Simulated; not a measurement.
## Unnamed-code run on BaSnO₃ (Pm-3m, 5 atoms in the cell): self-consistent single point

Method: PBE, PAW files (plane waves; the unnamed code).

Input as run:

Unnamed-code input:
```yaml
crystal:
  lattice:
    - [4.14222700, 0.00000000, 0.00000000]
    - [0.00000000, 4.14222700, 0.00000000]
    - [0.00000000, 0.00000000, 4.14222700]
  atoms:
    - { symbol: Ba, position: [0.50000000, 0.50000000, 0.50000000] }
    - { symbol: Sn, position: [0.00000000, 0.00000000, 0.00000000] }
    - { symbol: O, position: [0.00000000, 0.50000000, 0.00000000] }
    - { symbol: O, position: [0.50000000, 0.00000000, 0.00000000] }
    - { symbol: O, position: [0.00000000, 0.00000000, 0.50000000] }
kpoints:
  mp_grid: { grid: [4, 4, 4] }
hamiltonian:
  xc: pbe
  pseudopotentials: { paw: { folder: ./paw }, kind: paw }
scf:
  occupations: { method: fermi_dirac, width: 0.05 eV }
output:
  forces: true
  eigenvalues: true
  stress: true
```

Output, abridged:

```
WARN basis.ecutwfc = 420 eV, the default
WARN dft: RAYON_NUM_THREADS=1 ignored (pool sized by the plan → 1); use --threads N
Pseudopotentials: kind: paw
Pseudopotential: Ba, paw, valence charge 10
Pseudopotential: Sn, paw, valence charge 14
Pseudopotential: O, paw, valence charge 6
Crystal: 5 atoms, lattice volume = 71.073 Å³
Basis set: ecut = 420 eV, 1357 PW (Γ), exchange–correlation on 60×60×60 points (8 copies of the dense FFT grid, shifted against one another)
Bands: 26, of which v1, the nominal top of the filled ones, is band 21 counted from 1 (20 counted from 0)
Symmetry: 48 space group operations
Space group: Pm-3m (ITA 221), of the structure as read, at distance tolerance 4.1e-5 Å
k-points: 10 of 64
Initial density: superposition of atomic densities (chi_scale 0.1, normalization cell, long waves kept (reshape's long-wave potential 0.00 eV rms))
Initial wavefunctions: pseudopotential atomic-orbital guess
Eigensolver: davidson
Functional: x = pbe(κ = 0.804, μ = 0.2195149727645171), c = pbe(β = 0.06672455060314922)
SCF iter   1: F=—  HF=-13680.577274 eV  |F-HF|=—  |Δ(HF+E_count)|=         —  Δρ=5.23e-2  dr2=2.56e0  ethr=3.10e-3  ⟨swp⟩=9.9  Hψ=1616  notcnv=0
all-band conjugate gradients solve this SCF's bands
preconditioner: auto → Resta (q_TF=auto, 2.499 Å⁻¹)
SCF iter   2: F=—  HF=-13680.005388 eV  |F-HF|=—  |Δ(HF+E_count)|=   5.72e-1  Δρ=2.93e-2  dr2=9.01e-1  ethr=3.10e-3  ⟨swp⟩=3.6  Hψ=528  notcnv=0  defer=9
SCF iter   3: F=—  HF=-13679.763300 eV  |F-HF|=—  |Δ(HF+E_count)|=   2.42e-1  Δρ=1.86e-2  dr2=1.82e-1  ethr=2.15e-3  ⟨swp⟩=3.7  Hψ=577  notcnv=0  defer=9
SCF iter   4: F=—  HF=-13679.717415 eV  |F-HF|=—  |Δ(HF+E_count)|=   4.59e-2  Δρ=2.63e-3  dr2=3.43e-3  ethr=4.33e-4  ⟨swp⟩=3.4  Hψ=489  notcnv=0  defer=9
SCF iter   5: F=—  HF=-13679.718903 eV  |F-HF|=—  |Δ(HF+E_count)|=   1.49e-3  Δρ=5.13e-4  dr2=1.31e-4  ethr=8.17e-6  ⟨swp⟩=2.0  Hψ=396  notcnv=0  defer=9
SCF iter   6: F=—  HF=-13679.718943 eV  |F-HF|=—  |Δ(HF+E_count)|=   4.00e-5  Δρ=5.21e-5  dr2=1.07e-6  ethr=3.13e-7  ⟨swp⟩=2.0  Hψ=442  notcnv=0  defer=9
SCF iter   7: F=—  HF=-13679.718925 eV  |F-HF|=—  |Δ(HF+E_count)|=   1.76e-5  Δρ=8.59e-6  dr2=5.75e-8  ethr=2.38e-10  ⟨swp⟩=13.6  Hψ=1601  notcnv=0
SCF iter   8: F=-13679.718925 eV  HF=-13679.718925 eV  |F-HF|=3.21e-9  |Δ(HF+E_count)|=   3.75e-8  Δρ=2.53e-6  dr2=3.42e-9  ethr=1.37e-10  ⟨swp⟩=2.9  Hψ=1013  notcnv=0
SCF 1 converged in 8 iterations: F = -13679.718925 eV  dr2 = 3.42e-9
SCF converged after 8 iterations
Free energy (F): -13679.718925 eV
Harris-Foulkes:  -13679.718925 eV  (|F-HF|=3.21e-9)
Internal energy: -13679.718890 eV  (E = F + TS)
E sigma→0 (E₀):  -13679.718908 eV
Entropy (-TS):   -0.000035 eV (-0.007 meV/atom)
Fermi energy:    10.462108 eV
--- Per-component energies (eV) ---
  E_band       = -26.531728
  E_kinetic    = 838.878376
  E_local      = -2258.771584  (includes V_loc(G=0)·N_el)
  E_nonlocal   = 396.121733
  E_hartree    = 991.937633
  E_xc         = -540.192522
  E_vxc        = -484.801295  (∫ρ·V_xc dr)
  E_paw        = -10057.771827  (= ΣΔE_a)
  E_vpaw       = -501.837206  (= ΣTr[D̂ρ^β])
  E_aug_tail   = 0.002743  (compensation charges beyond the density's cutoff)
  E_ewald      = -3049.923442
  E_smearing   = -0.000035  (= −TS)
  E_closure    = 0.000000  (closes the sum)
  Σ components = -13679.718925   (vs F -13679.718925, Δ=0.00e0)
--- Forces (eV/Å), atoms counted from 1 ---
  atom   1  Ba     0.00000000     0.00000000     0.00000000
   [... zero for the other atoms too ...]
  max |Σ_I F_I| component: 3.07e-29 eV/Å
--- Stress (GPa, compression-positive) ---
        3.417361       0.000000       0.000000
        0.000000       3.417361       0.000000
        0.000000       0.000000       3.417361
  P = ⅓ Tr σ = 3.4174 GPa (34.174 kbar)
  The stress holds the Pulay correction. Without it, at fixed plane waves, as pw.x and ABINIT print it: P = 3.1081 GPa
--- Band table (eV; the first three rows and the last of 10) ---
  k-point 0: bands = ["-14.8674", "-10.5999", "-10.5999", "-9.8437", "-9.8437", "-9.8437", "-7.5808", "-4.7891", "-4.7891", "-0.0893", "-0.0893", "-0.0893", "5.5629", "5.5629", "5.5629", "8.9958", "8.9958", "8.9958", "9.5410", "9.5410", "9.5410", [...]
  k-point 1: bands = ["-14.8301", "-10.5983", "-10.4617", "-9.8525", "-9.8525", "-9.8434", "-7.4634", "-5.4794", "-4.7787", "0.0091", "0.0091", "0.0957", "5.4548", "5.5026", "5.5026", "8.5032", "8.6477", "8.8682", "8.8682", "9.3508", "9.3508", [...]
  k-point 2: bands = ["-14.7921", "-10.5967", "-10.3199", "-9.8613", "-9.8613", "-9.8431", "-7.0642", "-6.4113", "-4.7682", "0.1134", "0.1134", "0.2301", "5.4132", "5.4132", "5.4515", "7.8604", "8.3503", "8.9087", "8.9087", "9.0478", "9.0478", [...]
  k-point 9: bands = ["-14.6938", "-10.0744", "-10.0744", "-9.8802", "-9.8802", "-9.8802", "-6.4434", "-6.4434", "-6.4434", "-0.4836", "-0.4836", "-0.4836", "1.2543", "8.5391", "8.5391", "8.5391", "9.3195", "9.3195", "10.0243", "10.0243", "10.0243", [...]
```

The run converged in 8 iterations.

The starting cell comes from a database of computed structures (which also holds hypothetical and non-ambient phases and stackings), without a prior relaxation at this level. Its lattice was rescaled by a random factor within 2.5 % of one. With a pressure of about 3 GPa the cell is away from its equilibrium volume at this level. The unnamed code's pressure includes its estimate of the finite-basis (Pulay) stress.
